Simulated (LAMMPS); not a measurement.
System: a symmetric tilt boundary about [1-10] in Ni (fcc), boundary plane (772) of one grain on (-7-72) of the other.

Computed with classical force field (static), pair style eam, the elements' _u3.eam files (universal-3 set of Foiles, Baskes and Daw) (LAMMPS).

```yaml
boundary energy (lowest found): 1.21 J/m²
excess_volume: 0.25 Å
"Σ": 51
rotation_about_the_axis: 157.2 °
disorientation (full cubic symmetry): 22.84 °
largest_excess_energy_of_an_atom: 0.27 eV
lattice constant at 0 K: 3.520 Å
strongest segregation energy of Au (against a site inside a grain; negative favours the boundary): -0.80 eV
share of the 60 sites nearest the boundary plane that bind Au by over 0.05 eV: 60 %
cost: around 2.2 core-minutes (rough)
```

Potential: the _u3.eam files of the LAMMPS distribution; the Cu file's header cites Foiles et al, Phys Rev B, 33, 7983 (1986).
